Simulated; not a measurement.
Results of LDA (PAW) for cubic perovskite PbTiO₃ (cubic high-temperature phase).

Settings: plane-wave cutoff 520 eV, 8×8×8 k mesh, Fermi–Dirac smearing 0.01 eV, no spin polarisation, scalar-relativistic PAW data made under PBE.

Energies at three volumes about the minimum:

```csv
V (Å³/atom),E − E_lowest (meV/atom)
11.484,3.15
11.718,0.00
11.953,2.88
```

Q: Fit a parabola by hand: where is the minimum, what lattice constant follows, and what is the bulk modulus?

A: Slopes: (0.00 − 3.15)/(11.718 − 11.484) = -13.462 and (2.88 − 0.00)/(11.953 − 11.718) = 12.255 meV/Å³. Curvature E″ = 2 × (12.255 − (-13.462))/(11.953 − 11.484) = 109.667 meV/Å⁶. From the middle of the first interval, the slope vanishes at V0 = 11.6010 − (-13.462)/109.667 = 11.724 Å³/atom. B = V0 E″ = 11.724 × 109.667 meV/Å³ × 0.1602 GPa per meV/Å³ = 206 GPa. With 5 atoms in the cube, a = (5 × 11.724)^(1/3) = 3.885 Å. The full Birch–Murnaghan fit to all volumes gives V0 = 11.719 Å³/atom and B0 = 206 GPa.

Measured, for comparison: lattice constant a 3.93 Å (0 K, cubic phase extrapolated to 0 K; as tabulated in Bilc et al. (2008), arXiv:0805.0753).

Note: the relaxation could not lower the start's symmetry, so the cell can be a saddle point above a distorted one.
